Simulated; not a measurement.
Cost and result by functional for the surface energy of the (11-23) surface of hcp Zn in its 1x1 cell, outermost plane spacing 0.52 Å in the ideal cut, in the program (plane waves, PAW). In the PBE relaxation this thin slab restructured strongly: the four outermost atomic planes on one side merged into nearly one flat layer. The surface energies are thus those of the restructured slab, not of a bulk-like (11-23) face. Single points on the PBE structure, on one kind of machine; costs are rough ratios of the slab run's core time (references not counted) to the cheapest single point. r2SCAN's cost holds its higher cutoff (500 against 420 eV). Differences are taken against r2SCAN for comparison alone: no measured value is at hand, so the table doesn't rank accuracy.

Set-up: 21 atoms, 10.4 Å thick at the start (thin: gaps and levels are the slab's own); mesh 9x6x1; 0.1 eV smearing; dipole correction on; all atoms relaxed; no symmetry held; no spin, no spin-orbit, no U. These notes are the PBE run's.

```csv
functional,relative cost,surface energy (J/m²),less r2SCAN (J/m²)
PBEsol,1,0.86,0.13
RPBE,1,0.47,-0.27
LDA,1,0.92,0.19
r2SCAN,2,0.74,0.00
PBE (the relaxed run's value),–,0.62,-0.12
```

The values span 0.45 J/m², while the single points' costs differ by a factor of roughly 2. Differences are of unrounded values.

The program is a first-principles code.
